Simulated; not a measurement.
Worked calculations on one periodic cell of amorphous silicon nitride (Si₃₀N₄₀): Si30N40, 70 atoms, volume 845.2 Å³, made by a melt-quench on the CHGNet potential and relaxed with DFT. N atoms were pushed apart under 1.9 Å during the dynamics, to hinder bonds among them. It is a model cell: composition and starting density were chosen by hand, and all elements were melted together. All values below come from PBE, scalar-relativistic without spin-orbit coupling (plane waves to 420 eV, PAW). Sampling: a 2×2×2 Γ-centred mesh; Fermi-Dirac width 0.02 eV; no spin polarisation. Its volume was held where the quench left it, its shape was free, and it stands at a mean pressure of -5.1 GPa with stress components up to 5.1 GPa; the relaxation ran on the zone centre alone. Its density went from a set 2.76 to 2.76 g/cm³. The cell is small and was quenched far faster than a real film, so it is one sample of the glass.

**Question.** Count formal charges (Si +4, N -3). What does the count lead one to expect at the Fermi level, and what does the calculation give?

**Answer.** 30 × (+4) + 40 × (-3) = 0. The charges balance, so the anion-derived valence states can be full and a gap can open. On this mesh the highest filled and lowest empty level lie 2.28 eV apart, the PBE gap of this cell.

The cell was scaled and its atoms relaxed again at each volume (the zone centre alone): 769.2 Å³, 7.49 GPa; 819.9 Å³, -1.35 GPa; 845.2 Å³, -5.14 GPa.

**Question.** Estimate the bulk modulus over this range from B = −dP/d ln V.

**Answer.** Between the ends: −(-5.14 − 7.49) / ln(845.2/769.2) = 134 GPa, a mean over the range at 0 K with the atoms relaxed.
